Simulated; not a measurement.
# Unnamed-code run on Al₂ZnSe₄ (I-4, 7 atoms in the cell): self-consistent single point

Level of theory: PBEsol, default PAW files made with PBE (plane waves; the unnamed code).

This input was run:

Unnamed-code input:
```yaml
# Al2ZnSe4
crystal:
  lattice:
    - [-2.68436300, 2.68436300, 5.31702000]
    - [2.68436300, -2.68436300, 5.31702000]
    - [2.68436300, 2.68436300, -5.31702000]
  atoms:
    - { symbol: Zn, position: [0.00000000, 0.00000000, 0.00000000] }
    - { symbol: Al, position: [0.75000000, 0.25000000, 0.50000000] }
    - { symbol: Se, position: [0.38000000, 0.39000000, 0.51000000] }
    - { symbol: Se, position: [0.61000000, 0.12000000, 0.99000000] }
    - { symbol: Se, position: [0.88000000, 0.87000000, 0.49000000] }
    - { symbol: Se, position: [0.13000000, 0.62000000, 0.01000000] }
    - { symbol: Al, position: [0.50000000, 0.50000000, 0.00000000] }
kpoints:
  mp_grid: { grid: [5, 5, 5], shift: [0.5, 0.5, 0.5] }
hamiltonian:
  xc: pbesol
  pseudopotentials: { kind: paw }
scf:
  occupations: { method: cold, width: 0.136 }
output:
  forces: true
  eigenvalues: true
  stress: true
```

Output, abridged:

```
WARN basis.ecutwfc = 420 eV, the default
WARN dft: RAYON_NUM_THREADS=1 ignored (pool sized by the plan → 1); use --threads N
Pseudopotentials: kind: paw
Pseudopotential: Zn, paw, valence charge 12
Pseudopotential: Al, paw, valence charge 3
Pseudopotential: Se, paw, valence charge 16
Crystal: 7 atoms, lattice volume = 153.254 Å³
Basis set: ecut = 420 eV, 2969 PW (Γ), exchange–correlation on 90×90×90 points (8 copies of the dense FFT grid, shifted against one another)
Bands: 50, of which v1, the nominal top of the filled ones, is band 41 counted from 1 (40 counted from 0)
Symmetry: 4 space group operations
Space group: I-4 (ITA 82), of the structure as read, at distance tolerance 5.4e-5 Å
k-points: 21 of 125 (time reversal used)
PAW frozen core: Zn, regenerated for the run's functional, and the local potential with it
PAW frozen core: Al, regenerated for the run's functional, and the local potential with it
PAW frozen core: Se, regenerated for the run's functional, and the local potential with it
Initial density: superposition of atomic densities (neutral atoms: chi_scale 0, normalization atom), corrected by the library's trained network
Initial wavefunctions: pseudopotential atomic-orbital guess
Eigensolver: davidson
Functional: x = pbesol(κ = 0.804, μ = 0.12345679012345678), c = pbesol(β = 0.046)
SCF iter   1: F=—  HF=-26032.027264 eV  |F-HF|=—  |Δ(HF+E_count)|=         —  Δρ=2.53e-3  dr2=1.10e-2  ethr=1.77e-3  ⟨swp⟩=7.2  Hψ=4260  notcnv=0
all-band conjugate gradients solve this SCF's bands
preconditioner: auto → Resta (q_TF=auto, 2.458 Å⁻¹)
SCF iter   2: F=—  HF=-26032.023911 eV  |F-HF|=—  |Δ(HF+E_count)|=   3.35e-3  S|Δr|=    0.00e0  Δρ=1.18e-3  dr2=3.02e-3  ethr=1.34e-5  ⟨swp⟩=2.0  Hψ=1575  notcnv=0
SCF iter   3: F=—  HF=-26032.023811 eV  |F-HF|=—  |Δ(HF+E_count)|=   9.98e-5  S|Δr|=    0.00e0  Δρ=8.61e-4  dr2=8.75e-4  ethr=3.69e-6  ⟨swp⟩=2.0  Hψ=1365  notcnv=0
SCF iter   4: F=—  HF=-26032.023608 eV  |F-HF|=—  |Δ(HF+E_count)|=   2.03e-4  S|Δr|=    0.00e0  Δρ=2.64e-4  dr2=1.23e-4  ethr=1.07e-6  ⟨swp⟩=2.0  Hψ=1272  notcnv=0
SCF iter   5: F=—  HF=-26032.023645 eV  |F-HF|=—  |Δ(HF+E_count)|=   3.68e-5  S|Δr|=    0.00e0  Δρ=7.49e-5  dr2=9.84e-6  ethr=1.50e-7  ⟨swp⟩=2.0  Hψ=1335  notcnv=0
SCF iter   6: F=—  HF=-26032.023700 eV  |F-HF|=—  |Δ(HF+E_count)|=   5.51e-5  S|Δr|=    0.00e0  Δρ=2.30e-5  dr2=7.63e-7  ethr=1.20e-8  ⟨swp⟩=2.0  Hψ=1837  notcnv=0
SCF iter   7: F=-26032.023701 eV  HF=-26032.023700 eV  |F-HF|=3.57e-8  |Δ(HF+E_count)|=   2.35e-7  S|Δr|=    0.00e0  Δρ=5.79e-6  dr2=4.70e-8  ethr=1.22e-10  ⟨swp⟩=7.4  Hψ=5440  notcnv=0
SCF 1 converged in 7 iterations: F = -26032.023701 eV  dr2 = 4.70e-8
SCF converged after 7 iterations
Stability not checked (fill_not_monotonic)
Free energy (F): -26032.023701 eV
Harris-Foulkes:  -26032.023700 eV  (|F-HF|=3.57e-8)
Internal energy: -26032.023701 eV  (E = F + TS)
E sigma→0 (E₀):  -26032.023701 eV
Fermi energy:    8.069718 eV
Step filling:    the computed levels leave a gap of 2.6237 eV = 19.3 smearing widths
--- Per-component energies (eV) ---
  E_band       = -1535.359782
  E_kinetic    = 663.910444
  E_local      = -12357.824877  (includes V_loc(G=0)·N_el)
  E_nonlocal   = -1737.416375
  E_hartree    = 5966.183862
  E_xc         = -633.288960
  E_vxc        = -510.326631  (∫ρ·V_xc dr)
  E_paw        = -10168.827584  (= ΣΔE_a)
  E_vpaw       = 473.923046  (= ΣTr[D̂ρ^β])
  E_aug_tail   = -0.002790  (compensation charges beyond the density's cutoff)
  E_ewald      = -7769.626855
  E_core_change = 4.869435  (= ΣΔE_core)
  E_smearing   = 0.000000  (= −TS)
  E_closure    = -0.000000  (closes the sum)
  Σ components = -26032.023701   (vs F -26032.023701, Δ=0.00e0)
--- Forces (eV/Å), atoms counted from 1 ---
  atom   1  Zn    -0.00000000    -0.00000000     0.00000000
  atom   2  Al     0.00000000     0.00000000     0.00000000
  atom   3  Se     0.37035632    -0.71471358     0.41919642
  atom   4  Se    -0.71471358    -0.37035632    -0.41919642
  atom   5  Se    -0.37035632     0.71471358     0.41919642
  atom   6  Se     0.71471358     0.37035632    -0.41919642
  atom   7  Al     0.00000000     0.00000000    -0.00000000
  max |Σ_I F_I| component: 1.10e-16 eV/Å
--- Stress (GPa, compression-positive) ---
        7.653158      -0.000003      -0.000000
        0.000003       7.653158       0.000000
       -0.000000       0.000000       7.231170
  P = ⅓ Tr σ = 7.5125 GPa (75.125 kbar)
  The stress holds the Pulay correction. Without it, at fixed plane waves, as pw.x and ABINIT print it: P = 7.4758 GPa
--- Band table (eV; the first three rows and the last of 21) ---
  k-point 0: bands = ["-39.8418", "-39.8416", "-39.8414", "-39.8414", "-39.8404", "-39.8402", "-39.8401", "-39.8401", "-39.7794", "-39.7793", "-39.7792", "-39.7792", "-39.7712", "-39.7711", "-39.7710", "-39.7709", "-39.7541", "-39.7538", "-39.7537", [...]
  k-point 1: bands = ["-39.8417", "-39.8416", "-39.8415", "-39.8414", "-39.8404", "-39.8403", "-39.8401", "-39.8401", "-39.7794", "-39.7793", "-39.7792", "-39.7792", "-39.7713", "-39.7711", "-39.7710", "-39.7710", "-39.7539", "-39.7538", "-39.7538", [...]
  k-point 2: bands = ["-39.8418", "-39.8417", "-39.8414", "-39.8414", "-39.8404", "-39.8403", "-39.8400", "-39.8400", "-39.7795", "-39.7793", "-39.7791", "-39.7791", "-39.7712", "-39.7710", "-39.7710", "-39.7710", "-39.7542", "-39.7538", "-39.7536", [...]
  k-point 20: bands = ["-39.8419", "-39.8417", "-39.8413", "-39.8413", "-39.8405", "-39.8401", "-39.8400", "-39.8400", "-39.7794", "-39.7794", "-39.7792", "-39.7792", "-39.7713", "-39.7710", "-39.7710", "-39.7709", "-39.7544", "-39.7536", [...]
```

The run converged in 7 iterations.

The starting cell comes from a database of published, mostly measured structures (it also holds non-ambient and calculated ones), without a prior relaxation at this level. Its lattice was rescaled by a random factor within 2.5 % of one. With a pressure of about 8 GPa the cell is away from its equilibrium volume at this level. The unnamed code's pressure includes its estimate of the finite-basis (Pulay) stress. Another mesh or the band path of this cell gives a smaller gap, so this value is not converged in the mesh.
